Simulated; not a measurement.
Band offsets of InP less GaAs at a (10-10) junction, both in the wurtzite type (GaAs and InP held in this type, which need not be the stable form) on the lattice of InP, plain interfaces, from a 4/4 superlattice relaxed at PBE. Every level ran on that geometry; hybrids on coarser meshes.

Levels used, each named beside its values: PBE (plane waves to 420 eV, PAW); HSE06 (plane waves to 420 eV, PAW); HSE06 with spin-orbit coupling (plane waves to 420 eV, PAW). Geometries and values that name no level are of the first. Values not marked SOC have no spin–orbit coupling; PBE gaps are too small against experiment. Its k-point mesh 7×5×1, Fermi–Dirac width 0.01 eV. HSE06 ran on meshes of its own (5×3×3, 4×3×1, 4×3×3); its edges and gaps are taken over the mesh and over extra points off it, mostly where PBE has its edges.

```json
[
 {"level": "HSE06", "valence offset (eV)": "-0.47", "conduction offset (eV)": "+0.46", "alignment": "type I"},
 {"level": "HSE06+SOC", "valence offset (eV)": "-0.49", "conduction offset (eV)": "+0.46", "alignment": "type I"}
]
```
